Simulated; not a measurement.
Start from MoP (space group P-6m2, No. 187; a = 3.241 Å, c = 3.195 Å).

Perturbation: cell and atoms relaxed at a pressure of 50 GPa.

Levels (PAW): PBE (420 eV, scalar-relativistic without spin-orbit coupling); r2SCAN (500 eV, no spin-orbit coupling).

The geometry is relaxed with PBE.

```
Item            Result
------------  --------
PBE pressure  50.0 GPa
```

Task: Predict the pressure from r2SCAN.

Result: The pressure decreases by 1.5 GPa (50.0 GPa → 48.5 GPa).

Single points use the geometry relaxed with PBE. Their cutoffs differ, which shifts pressures a little. Load acts through the strain it causes; cell and atoms are relaxed under it. Stability against distortions was not tested. Competing high-pressure phases were not computed. The final runs are not spin-polarised. An odd electron count without spin: MoP.
